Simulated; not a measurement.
Planar faults of Zn

In-plane lattice held at the perfect crystal's; energies per fault against the perfect crystal. Materials are held in the type named, stable or not.

The numbers are results of PBE (plane waves to 420 eV, PAW), not measurements. Spin–orbit coupling is left out.

```tsv
fault	layers in the cell	energy (mJ/m²)	excess height (Å)
extrinsic fault in 3C	10	-40	+0.03
E fault in 2H	11	[?]	+0.12
I1 fault in 2H	12	50	+0.04
I2 fault in 2H	14	110	+0.09
intrinsic fault in 3C	8	-75	-0.02
twin boundary in 3C	12	-20	+0.01
```

Q: Some entries are withheld; supply them.

A: 
- E fault in 2H, energy (mJ/m²): 155
